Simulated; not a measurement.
Consider PbS in the rock salt structure (space group Fm-3m, No. 225; a = 6.009 Å). Axes: x, y, z lie along the cube axes.

Method: PBE, no spin-orbit coupling.

Base values:

- Smallest direct gap = 0.49 eV

It is then changed as follows: tensor shear ε_xy = +1.43 % (engineering shear γ = 0.0286), atoms relaxed at fixed cell.

What does the calculation give for the stress after the change?

The stress (xx, yy, zz, yz, xz, xy; compression positive) is (0.00, 0.00, -0.02, 0.00, 0.00, -0.57) GPa.

Estimate the effect on the smallest direct gap.

The smallest direct gap shrinks by 0.02 eV, from 0.49 eV to 0.47 eV.

Spin-orbit coupling, missing from the scalar runs, can matter with Pb. The cells carry an imposed strain or load. No phonon test of stability was made.
